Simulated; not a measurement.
Start of a relaxation of (Pb,Sn)Se alloy cell PbSnSe2 (rock salt start), prepared with a machine-learned potential:

```
CELL_PARAMETERS angstrom
     -0.00147     6.13491     6.13496
      6.13516    -0.00147     6.13497
      6.13509     6.13485    -0.00141
ATOMIC_POSITIONS crystal
  Sn 0.00004 0.99991 0.00201
  Pb 0.99663 0.99886 0.49978
  Pb 0.99843 0.49896 0.99759
  Sn 0.00288 0.50035 0.49854
  Pb 0.50371 0.00161 0.00313
  Sn 0.49782 0.99958 0.50426
  Sn 0.49557 0.49940 0.99777
  Pb 0.50025 0.49889 0.49643
  Se 0.25301 0.25162 0.25112
  Se 0.25226 0.24995 0.75158
  Se 0.24822 0.74983 0.25070
  Se 0.24808 0.74973 0.74957
  Se 0.74752 0.24746 0.24580
  Se 0.75473 0.25253 0.74902
  Se 0.75335 0.75250 0.25476
  Se 0.74573 0.74974 0.75194
```

All values below come from PBE (plane waves to 420 eV, PAW). No spin–orbit coupling. Its k-point mesh 4×4×4, Fermi–Dirac width 0.01 eV.

Held fixed: nothing of the cell; free forces relaxed under 0.03 eV/Å.

**Question.** What does it relax into, and how much energy is released?

**Answer.** The energy falls by 0.038 eV per 16-atom cell, and the end stays close to rock salt. Small leftover shifts of the atoms make its space group P1; a force limit this loose doesn't settle whether they are real.

```
CELL_PARAMETERS angstrom
      0.00785     6.15245     6.14542
      6.14494     0.00869     6.14458
      6.14622     6.15288     0.00742
ATOMIC_POSITIONS crystal
  Sn 0.99683 0.99853 0.99623
  Pb 0.99613 0.99972 0.49720
  Pb 0.99772 0.50093 0.99700
  Sn 0.99723 0.50274 0.49721
  Pb 0.49707 0.00051 0.99672
  Sn 0.49839 0.00307 0.49472
  Sn 0.49542 0.50014 0.99735
  Pb 0.49721 0.49859 0.49758
  Se 0.25668 0.25295 0.25490
  Se 0.25130 0.24775 0.74965
  Se 0.24917 0.74611 0.25208
  Se 0.25391 0.75153 0.75843
  Se 0.74853 0.24635 0.25299
  Se 0.75462 0.25158 0.75708
  Se 0.75673 0.75302 0.25506
  Se 0.75126 0.74740 0.74982
```
